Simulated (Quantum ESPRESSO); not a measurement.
Convergence test for TiC (P1, 2 atoms in the cell)

```xyz
2
Lattice="0.0000 2.1657 2.1657 2.1657 0.0000 2.1657 2.1657 2.1657 0.0000" Properties=species:S:1:pos:R:3 pbc="T T T"
Ti    -0.0330     0.0035    -0.0487
C      2.1987     2.1622     2.2145
```

Level of theory: PBEsol, GBRV 1.5 ultrasoft (PBESOL) pseudopotentials (plane waves; Quantum ESPRESSO).

The starting cell comes from a database of computed structures (which also holds hypothetical and non-ambient phases and stackings), without a prior relaxation at this level. Its atoms were displaced at random from the sites of space group no. 225. Spin polarisation is off. In the base run, with a pressure of about -5 GPa the cell is away from its equilibrium volume at this level. In the base run, forces exceed 1 eV/Å.

Held fixed: ecutwfc = 50 Ry; occupations = smearing; smearing = gauss; degauss = 0.0036749 Ry; potentials = {Ti: ti_pbesol_v1.4.uspp.F.UPF, C: c_pbesol_v1.2.uspp.F.UPF}; K_POINTS = automatic 11 11 11 0 0 0; conv_thr = 1e-10 Ry.

ΔF is the free energy per atom less that of the last row (800 Ry).

The series runs over ecutrho = 100 Ry; 150 Ry; 200 Ry; 250 Ry; 300 Ry; 400 Ry; 500 Ry; 600 Ry; 800 Ry.

Task: From which setting on does the pressure stay within 0.05 GPa of the last one?

Result: From ecutrho = 200 Ry on; the one before it is off by 0.085 GPa. The value it settles on is -5.08 GPa at this level of theory and with the other settings as held.

Task: From which setting on does the energy stay within 5 meV/atom of the last one?

Result: From ecutrho = 150 Ry on; the one before it is off by 39 meV/atom.

```json
[
 {"ecutrho": "100 Ry", "ΔF (meV/atom)": "-39.2", "pressure (GPa)": "-2.17", "largest force (eV/Å)": "1.032", "iterations": "16"},
 {"ecutrho": "150 Ry", "ΔF (meV/atom)": "-0.17", "pressure (GPa)": "-4.99", "largest force (eV/Å)": "1.031", "iterations": "16"},
 {"ecutrho": "200 Ry", "ΔF (meV/atom)": "0.05", "pressure (GPa)": "-5.06", "largest force (eV/Å)": "1.031", "iterations": "17"},
 {"ecutrho": "250 Ry", "ΔF (meV/atom)": "0.06", "pressure (GPa)": "-5.08", "largest force (eV/Å)": "1.032", "iterations": "17"},
 {"ecutrho": "300 Ry", "ΔF (meV/atom)": "0.04", "pressure (GPa)": "-5.08", "largest force (eV/Å)": "1.031", "iterations": "17"},
 {"ecutrho": "400 Ry", "ΔF (meV/atom)": "0.01", "pressure (GPa)": "-5.08", "largest force (eV/Å)": "1.031", "iterations": "16"},
 {"ecutrho": "500 Ry", "ΔF (meV/atom)": "0.00", "pressure (GPa)": "-5.09", "largest force (eV/Å)": "1.031", "iterations": "16"},
 {"ecutrho": "600 Ry", "ΔF (meV/atom)": "0.00", "pressure (GPa)": "-5.08", "largest force (eV/Å)": "1.031", "iterations": "17"},
 {"ecutrho": "800 Ry", "ΔF (meV/atom)": "0.00", "pressure (GPa)": "-5.08", "largest force (eV/Å)": "1.031", "iterations": "17"}
]
```
